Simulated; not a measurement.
**Sr2ZnMoO6: pressure series**

Consider Sr₂ZnMoO₆ (space group I4/m, No. 87; a = 5.5626 Å, c = 8.0201 Å).

Cell and atoms are relaxed at each pressure.

Method: r2SCAN, PAW, 500 eV (spin-orbit coupling left out), earlier PAW set.

```tsv
variant	shortest interatomic distance	band gap	c/a ratio
base	1.912 Å	2.51 eV	1.442
pressure −2 GPa	?	2.54 eV	1.440
pressure −1 GPa	1.915 Å	2.52 eV	1.441
pressure 3 GPa	1.906 Å	2.47 eV	1.445
pressure 7 GPa	1.897 Å	2.42 eV	1.449
pressure 15 GPa	1.883 Å	2.33 eV	1.455
pressure 30 GPa	1.860 Å	2.19 eV	1.466
pressure 50 GPa	1.834 Å	2.04 eV	?
pressure 75 GPa	1.809 Å	?	1.492
pressure 100 GPa	1.788 Å	1.80 eV	1.503
```

What belongs in the blanks?


- pressure −2 GPa, shortest interatomic distance: 1.917 Å
- pressure 50 GPa, c/a ratio: 1.479
- pressure 75 GPa, band gap: 1.90 eV

Load acts through the strain it causes; cell and atoms are relaxed under it. No phonon test of stability was made. No other phases were tried under pressure.
